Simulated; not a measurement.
ZnSe under load (space group I-4m2), the program with PBE with spin-orbit coupling, rigid bands. Condition of this run: uniaxial stress along [001] of -4 GPa (compression positive) (the target of the relaxation). Band gap 0.99 eV, N_c = 7.82e17 cm⁻³ and N_v = 5.63e18 cm⁻³ at 300 K, conductivity masses along y (a = (0.00, 2.75, 3.02) Å; b = (2.75, 0.00, 3.02) Å; c = (2.75, 2.75, 0.00) Å) of 0.0986 mₑ (electrons) and 0.351 mₑ (holes). Take k_BT = 0.02585 eV.

**Question.** A film of it is 5 nm thick, with its normal along the direction named. Estimate the confinement energies in an infinite well.

**Answer.** ħ²π²/(2m t²) = 0.376 eV·nm²/(m/mₑ × t²) gives 153 meV for electrons and 42.9 meV for holes, so the gap would widen to about 1.19 eV. Finite barriers and nonparabolic bands lower this, and with several valleys or bands the heaviest mass along the normal sets the lowest level, not this average.

**Question.** Find the intrinsic carrier density and the intrinsic Fermi level.

**Answer.** n_i = √(N_c N_v) exp(−E_g/2k_BT) = 2.10e18 × exp(−19.15) = 1.0e10 cm⁻³. The level lies (k_BT/2) ln(N_v/N_c) = 26 meV from mid-gap (positive towards the conduction band). Each 0.1 eV added to the gap lowers n_i by a factor of 6.9.

**Question.** What thermal injection velocity √(2k_BT/πm) limits a ballistic channel along the direction named?

**Answer.** 1.71e7 cm/s for electrons and 9.08e6 cm/s for holes, a ratio of √(m_h/m_e) = 1.89, for dilute carriers.

Rigid bands with the computed gap. PBE strongly underestimates the gap of ZnSe, so the real intrinsic density is lower by many orders of magnitude. The masses take one relaxation time for all states. Geometry: cell and atoms relaxed with PBEsol.
